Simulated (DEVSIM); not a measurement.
Structure: Co/ZrO2/SiO2/n-Si capacitor, at 300 K.

```tsv
layer (left to right)	material	thickness (nm)	Nd (cm⁻³)
1	ZrO2	11.0	-
2	SiO2	1.10	-
3	Si	490	1.4e17
```

Metal gate on the left, work function 5 eV. Fixed charge at the semiconductor interface 8.7e10 cm⁻² (in units of +e); interface traps 1.2e11 cm⁻² eV⁻¹, uniform in energy, neutral level at 0.5 of the gap above the valence band.

This is a model device: material constants are rounded textbook-type values typed into the input, and sizes, dopings and lifetimes were drawn at random. Values at 300 K.

| parameter | ZrO2 | SiO2 | Si |
|---|---|---|---|
| gap (eV) | 5.7 | 9 | 1.124 |
| affinity (eV) | 2.6 | 0.9 | 4.05 |
| permittivity | 25 | 3.9 | 11.7 |
| Nc (cm⁻³) | - | - | 2.86e19 |
| Nv (cm⁻³) | - | - | 3.1e19 |

Simulated with DEVSIM: 1D Poisson equation in equilibrium, Boltzmann statistics, complete ionisation; no quantum confinement or tunnelling. Metal contacts follow the ideal Schottky-Mott rule: no Fermi-level pinning, no interface dipoles.

**Question.** Tabulate band edges, carrier densities and field at 0.0 V on the gate.

**Answer.** Energies count from the Fermi level of the right contact; mesh points crowd at the junctions.

```csv
x (μm),Ec (eV),Ev (eV),n (cm⁻³),p (cm⁻³),field (V/cm)
0.000,2.400,-3.300,< 1e2,< 1e2,-86000
0.001110,2.390,-3.309,< 1e2,< 1e2,-86000
0.002932,2.375,-3.325,< 1e2,< 1e2,-86000
0.006036,2.348,-3.352,< 1e2,< 1e2,-86000
0.009422,2.319,-3.381,< 1e2,< 1e2,-86000
0.01069,2.308,-3.392,< 1e2,< 1e2,-86000
0.01141,3.983,-5.017,< 1e2,< 1e2,-550000
0.01214,0.795,-0.329,1300000,9.2e13,-170000
0.01330,0.776,-0.348,2700000,4.4e13,-160000
0.01574,0.737,-0.387,1.2e7,9.6e12,-160000
0.02070,0.661,-0.463,2.2e8,5.2e11,-150000
0.03522,0.471,-0.653,3.5e11,3.3e8,-120000
0.06025,0.250,-0.874,1.8e15,64000,-61000
0.1111,0.140,-0.984,1.3e17,900,-2000
0.2571,0.138,-0.986,1.4e17,830,≈ 0
0.3821,0.138,-0.986,1.4e17,830,≈ 0
0.4436,0.138,-0.986,1.4e17,830,≈ 0
0.4729,0.138,-0.986,1.4e17,830,≈ 0
0.4914,0.138,-0.986,1.4e17,830,≈ 0
0.4975,0.138,-0.986,1.4e17,830,≈ 0
0.5003,0.138,-0.986,1.4e17,830,≈ 0
0.5021,0.138,-0.986,1.4e17,830,≈ 0
```
